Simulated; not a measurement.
**Pressure series in ZnGeP2**

Consider ZnGeP2 in the chalcopyrite structure (space group I-42d, No. 122; a = 5.424 Å, c = 10.710 Å).

Cell and atoms are relaxed at each pressure.

All numbers come from PBEsol, without spin-orbit coupling, earlier PAW set.

```json
[
 {"pressure (GPa)": "-1", "volume per atom (Å³/atom)": "19.937"},
 {"pressure (GPa)": "0", "volume per atom (Å³/atom)": "19.693"},
 {"pressure (GPa)": "0.9", "volume per atom (Å³/atom)": "?"},
 {"pressure (GPa)": "2.1", "volume per atom (Å³/atom)": "19.229"},
 {"pressure (GPa)": "4.5", "volume per atom (Å³/atom)": "18.764"},
 {"pressure (GPa)": "9", "volume per atom (Å³/atom)": "18.028"},
 {"pressure (GPa)": "15", "volume per atom (Å³/atom)": "17.237"},
 {"pressure (GPa)": "22.5", "volume per atom (Å³/atom)": "16.450"},
 {"pressure (GPa)": "30", "volume per atom (Å³/atom)": "15.808"}
]
```

Question: Fit the third-order Birch–Murnaghan form P(V) = (3B₀/2)[(V₀/V)^(7/3) − (V₀/V)^(5/3)]·[1 + (3/4)(B₀′ − 4)((V₀/V)^(2/3) − 1)] (squares taken in P) to the rows shown and predict the withheld row.

Answer: Least squares on the printed values gives V₀ = 19.692 Å³/atom, B₀ = 83.9 GPa, B₀′ = 4.4; this predicts 19.487 Å³/atom, and the run gives 19.487 Å³/atom, in agreement.

Load acts through the strain it causes; cell and atoms are relaxed under it. Whether these cells are dynamically stable was not tested. No other phases were tried under pressure.
